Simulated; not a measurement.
Consider ZrO$_{2}$ in the fluorite structure (space group Fm-3m, No. 225; a = 5.1159 Å).

(Cell as relaxed with PBE.)

Levels (PAW): PBE (420 eV, no SOC); PBEsol (420 eV, spin-orbit coupling left out).

Each level relaxes its own structure.

```tsv
base	PBE	PBEsol
volume per atom	11.16 Å³	10.82 Å³
lattice parameter a	5.116 Å	5.064 Å
band gap	3.32 eV	3.33 eV
```

It is then changed as follows: a fraction x = 0.75 of the Zr sites is given to Hf, ordered in a cell of 12 atoms (starting symmetry I4/mmm) and fully relaxed.

| quantity | PBE | PBEsol |
|---|---|---|
| shift of the gap caused by the change | +0.14 eV | +0.11 eV |
| band gap | 3.45 eV | 3.44 eV |
| gap character (in this cell's own zone, which can be folded) | indirect, M → Γ | direct at M |
| volume per atom | 11.07 Å³ | 10.73 Å³ |

PBE's shift of the gap caused by the change lies 0.03 eV above PBEsol's; PBE's band gap lies 0.018 eV above PBEsol's; they disagree on the gap character; PBE's volume per atom lies 0.34 Å³ above PBEsol's (3.2 %). Neither level is exact; PBEsol is the comparison here, not a measurement.

These are small ordered cells, not random alloys; other orderings at the same x differ. Spin-orbit coupling, missing from the scalar runs, can matter with Hf. Stability against distortions was not tested. This is not the structure that ZrO2 has at room temperature and ambient pressure. This is not the structure that HfO2 has at room temperature and ambient pressure. Labels are those of the standard path for the cell's own space group.
